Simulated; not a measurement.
Consider the following.

```xyz
2
Lattice="0.0000 3.1679 3.1679 3.1679 0.0000 3.1679 3.1679 3.1679 0.0000" Properties=species:S:1:pos:R:3 pbc="T T T"
Sn     0.0000     0.0000     0.0000
Sn     1.5840     1.5840     1.5840
```

Level of theory: PBEsol, rigid bands (plane waves, PAW, scalar-relativistic). Condition of this run: hydrostatic pressure 5 GPa (the target of the relaxation). Geometry: cell and atoms relaxed with PBEsol, then loaded as said. The crystal is grey tin, held in the diamond structure; real tin at this pressure is white tin, a metal.

**Question.** Is this a good metal at this level?

**Answer.** No gap shows at this level, but r2SCAN opens one on the same cell, so whether this loaded cell has a gap hangs on the functional (that test had no spin-orbit coupling). At ambient pressure, real grey tin is a zero-gap semimetal. N(E_F) = 0.034 states/eV a cell at 300 K and the Drude plasma energy along the best axis is 0.42 eV, against 9 to 13 eV for Cu, Ag and Al at such levels.

Spin-orbit coupling is left out; it can open or close a small gap.
